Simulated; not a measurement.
Adsorption energy and surface dipole of O on the 1x1 (110) surface of zinc-blende InP (cut with top plane In + P), one in a 2x1 cell, started at the site 'top P', worked from the runs' numbers; total energies count from the potentials' own zero.

Host crystal: zinc-blende InP, with a band gap (PBE, scalar-relativistic without spin-orbit coupling).

The numbers are results of PBE (plane waves to 420 eV, PAW), not measurements.

Slab: 21 atoms, 8.9 Å thick at the start under the adsorbate (thin: gaps and levels are the slab's own); k 3x4x1, smearing 0.01 eV, dipole-corrected; 8 atoms held, the rest relaxed; held to the start's symmetry, so lower structures may exist; spin-polarised, no spin-orbit, no U, no dispersion correction. The starting moment vanished. At the end it is bonded to P. In PBE it is, or lies within 0.03 eV of, the lowest of the starts that converged.

```csv
quantity,value
slab with the adsorbate,-64103.025 eV
"clean slab, same cell and mesh",-63536.356 eV
"reference, ½ O2(g)",-564.968 eV
area of the cell,50.24 Å²
change of the step from the bottom to the top vacuum level,0.777 eV
```

Task: What is the adsorption energy against this reference?

Result: E(slab + adsorbate) − E(slab) − E(reference) = -1.70 eV, so in this state the adsorbate is more stable than in the reference, at a coverage of 1.99 a nm².

Task: What dipole does adsorption add to the slab along the outward normal (Helmholtz relation, ε₀ = 0.005526 e/(V·Å))?

Result: p = −ε₀·A·ΔV = -0.216 e·Å = -1.04 D; its negative end points to the vacuum, which raises the vacuum level.
